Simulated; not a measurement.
By LDA and PBEsol, the system below comes out a metal.

Consider the following.

```
CELL_PARAMETERS angstrom
      3.24458     0.00000     0.00000
      0.00000     4.58853     0.00000
      1.62229     2.29427     1.62229
ATOMIC_POSITIONS crystal
  Zr 0.00000 0.50000 0.00000
  N  0.00000 0.00000 0.00000
```

Space group of this cell: Fm-3m, rock salt. The cell is taken as given; by PBEsol its mean pressure is -6.1 GPa.

The current runs along the normal of the first two printed vectors, the (110) plane. All runs by the program, plane waves and PAW, without spin-orbit coupling; the base is PBEsol.

| run | mean pressure (GPa) | G/A, both spins (10¹⁵ S/m²) |
|---|---|---|
| base | -6.1 | 1.14 |
| all lengths scaled by 0.98 | 10.7 | 1.17 |
| all lengths scaled by 1.02 | -18.7 | ? |
| lda in place of pbesol | -10.9 | 1.14 |
| lengths across the current scaled by 0.98, ions clamped | 4.7 | ? |
| lengths along the current scaled by 1.03, ions clamped | -12.7 | 1.08 |

Problem. Fill in the missing entries.

Solution. 
- all lengths scaled by 1.02, G/A, both spins (10¹⁵ S/m²): 1.09
- lengths across the current scaled by 0.98, ions clamped, G/A, both spins (10¹⁵ S/m²): 1.13
